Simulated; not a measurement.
AlP (zinc blende, F-43m): three-phonon plus isotope scattering at 300 K, which omits the four-phonon, boundary and defect scattering of a real crystal, from the program (plane waves, PAW) with several functionals, beside measured values. Phonon and k meshes: LDA 6×6×6 / 6×6×6; PBEsol 6×6×6 / 6×6×6; PBE 6×6×6 / 6×6×6. Dynamical quadrupoles are not included in the interpolation of the phonons between the solved wave vectors. Unless called populations, κ holds the coherence term between modes besides the Boltzmann populations. Scattering mesh 17×17×17. Misses against the measured value stand in brackets.

```
quantity                                        LDA       PBEsol          PBE  measured
--------------------------------------  -----------  -----------  -----------  --------
lattice thermal conductivity (W/(m K))  87.5 (-3 %)  84.4 (-6 %)  90.6 (+1 %)        90
```

Static volumes: LDA 20.06, PBEsol 20.47, PBE 20.89 Å³/atom. The lattice thermal conductivity does not move one way with the volume in this order; PBE lies closest to the measured value, and PBE is high by 1 %.

These misses hold whatever the vibrational approximation and the meshes add; that part was not separated from the functional's.

Measured values: Cormac Toher, Corey Oses, Jose J. Plata et al., Physical Review Materials (2017), arXiv:1611.05714.

The PAW data sets were generated under PBE and serve the other functionals too.

The program is a code for electronic structure.
